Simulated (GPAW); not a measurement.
# Short convergence ladders for Ge (R-3m, 2 atoms in the cell)

```
CELL_PARAMETERS angstrom
      0.00000     2.84314     2.84314
      2.84314     0.00000     2.84314
      2.84314     2.84314     0.00000
ATOMIC_POSITIONS crystal
  Ge 0.00508 0.00508 0.00508
  Ge 0.25000 0.25000 0.25000
```

Base method: PBE, GPAW PAW datasets PBE (gpaw-data 1.0.1) (plane waves; GPAW).

Base settings: mode = pw; ecut = 600 eV; xc = PBE; kpts = 5 5 5; mesh shift (steps) = 0 0 0; occupations.name = fermi-dirac; occupations.width = 0.01 eV; nbands = -8; convergence.bands = -6; symmetry.symmorphic = false.

The count of work is k-points × plane waves × bands × iterations; it is no time. Core times come from one kind of shared machine, to one figure; runs under 30 s give none.

**The k-point mesh at a smearing width of 0.02 eV**

In this ladder: occupations.width = 0.02 eV; nbands = -10; convergence.bands = default.

Only quantities that move along the ladder and can be compared are tabulated.

| kpts | free energy less the last step's (meV/atom) | pressure (GPa) | largest difference of a force vector from the last step's (eV/Å) | count of work / last | core time / last (rough) |
|---|---|---|---|---|---|
| 4 4 4 | 127.72 | 4.09 | 0.139 | 0.013 | – |
| 5 5 5 | 50.44 | 3.23 | 0.035 | 0.018 | – |
| 6 6 6 | 22.03 | 3.07 | 0.039 | 0.030 | – |
| 9 9 9 | 2.96 | 2.90 | 0.005 | 0.065 | – |
| 11 11 11 | 0.99 | 2.89 | 0.004 | 0.11 | – |
| 13 13 13 | 0.38 | 2.89 | 0.002 | 0.18 | – |
| 16 16 16 | 0.10 | 2.89 | 0.000 | 0.32 | 0.3 |
| 20 20 20 | 0.02 | 2.89 | 0.000 | 0.59 | 0.7 |
| 24 24 24 | 0.00 | 2.89 | 0.000 | 1.0 | 1 |

Coarsest kpts that holds the forces within 0.02 eV/Å of the last step, with all finer ones: 9 9 9, at 0.065 of the last step's count of work; the step before is off by 0.039 eV/Å.

Coarsest kpts that holds the pressure within 0.05 GPa of the last step, with all finer ones: 9 9 9, at 0.065 of the last step's count of work; the step before is off by 0.18 GPa.

Coarsest kpts that holds the free energy within 5 meV/atom of the last step, with all finer ones: 9 9 9, at 0.065 of the last step's count of work; the step before is off by 22 meV/atom.

**The width of Gaussian smearing**

In this ladder: kpts = 8 8 8; occupations.name = methfessel-paxton; nbands = -10; convergence.bands = default; occupations.order = 0.

Narrow widths need finer meshes than wide ones, so the last steps can hold mesh noise.

Only quantities that move along the ladder and can be compared are tabulated; pressure and forces are left out, as mesh noise rules them at narrow widths.

| occupations.width | free energy less the last step's (meV/atom) | energy extrapolated to zero width less the last step's (meV/atom) |
|---|---|---|
| 1 eV | -27.08 | 12.61 |
| 0.5 eV | -4.33 | 0.85 |
| 0.3 eV | -1.27 | 0.24 |
| 0.2 eV | -0.46 | 0.06 |
| 0.1 eV | -0.10 | -0.03 |
| 0.05 eV | 0.00 | 0.00 |

Widest occupations.width that holds the energy extrapolated to zero width within 0.5 meV/atom of the last step, with all finer ones: 0.3 eV; the step before is off by 0.85 meV/atom.

Widest occupations.width that holds the free energy within 5 meV/atom of the last step, with all finer ones: 0.5 eV; the step before is off by 27 meV/atom.

The extrapolation to zero width removes most of the smearing's effect on the energy.

**The mesh under tetrahedron occupations**

In this ladder: occupations.name = improved-tetrahedron-method; occupations.width = default; nbands = -10; convergence.bands = default.

Only quantities that move along the ladder and can be compared are tabulated.

| kpts | free energy less the last step's (meV/atom) | pressure (GPa) | largest difference of a force vector from the last step's (eV/Å) | count of work / last | core time / last (rough) |
|---|---|---|---|---|---|
| 4 4 4 | 128.76 | 3.83 | 0.044 | 0.012 | – |
| 5 5 5 | 50.69 | 3.19 | 0.019 | 0.016 | – |
| 6 6 6 | 22.33 | 2.98 | 0.008 | 0.027 | – |
| 8 8 8 | 5.54 | 2.89 | 0.005 | 0.056 | – |
| 10 10 10 | 1.73 | 2.88 | 0.001 | 0.10 | – |
| 12 12 12 | 0.62 | 2.88 | 0.002 | 0.16 | – |
| 15 15 15 | 0.16 | 2.88 | 0.001 | 0.30 | 0.3 |
| 19 19 19 | 0.03 | 2.88 | 0.000 | 0.58 | 0.6 |
| 23 23 23 | 0.00 | 2.88 | 0.000 | 1.0 | 1 |

Coarsest kpts that holds the pressure within 0.5 GPa of the last step, with all finer ones: 5 5 5, at 0.016 of the last step's count of work; the step before is off by 0.95 GPa.

Coarsest kpts that holds the free energy within 2 meV/atom of the last step, with all finer ones: 10 10 10, at 0.10 of the last step's count of work; the step before is off by 5.5 meV/atom.

Coarsest kpts that holds the forces within 0.005 eV/Å of the last step, with all finer ones: 8 8 8, at 0.056 of the last step's count of work; the step before is off by 0.008 eV/Å.

On the base run: the starting cell has typed, rounded lattice constants, without a prior relaxation at this level. Its lattice was rescaled by up to half a per cent. One atom was moved a little off its site on purpose. In the base run, with a pressure of about 3 GPa the cell is away from its equilibrium volume at this level.

Left out of this page: 2 runs of the series outside the window shown, repeating another row's setting, or not comparable.
